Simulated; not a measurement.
Adsorption energy and surface dipole of H on the unreconstructed (100) surface of rock-salt YN (top plane N + Y), one in a 2x2 cell, started at the site 'bridge N-Y (span 2.5 Å)', worked from the runs' numbers; total energies count from the potentials' own zero.

Level of theory: PBE (plane waves to 420 eV, PAW).

Slab: 33 atoms, 7.2 Å thick at the start under the adsorbate (thin: gaps and levels are the slab's own); k 3x3x1, smearing 0.01 eV, dipole-corrected; 16 atoms held, the rest relaxed; held to the start's symmetry, so lower structures may exist; spin-polarised, no spin-orbit, no U, no dispersion correction. The slab shows no gap on its mesh. The starting moment vanished. H left the bridge and relaxed to the top of an N atom (N–H 1.04 Å), so the values below belong to that site.

```csv
quantity,value
slab with the adsorbate,-67787.434 eV
"clean slab, same cell and mesh",-67771.333 eV
"reference, ½ H2(g)",-15.872 eV
area of the cell,48.14 Å²
shift of the top vacuum level on adsorption,-0.623 eV
```

**Question.** What is the adsorption energy against this reference?

**Answer.** E(slab + adsorbate) − E(slab) − E(reference) = -0.23 eV, so the adsorbate is more stable on the surface than in the reference, at a coverage of 2.08 a nm².

**Question.** What dipole does the adsorbate add along the outward normal (Helmholtz relation, ε₀ = 0.005526 e/(V·Å))?

**Answer.** p = −ε₀·A·ΔV = 0.166 e·Å = 0.80 D; its positive end points to the vacuum, which lowers the vacuum level.
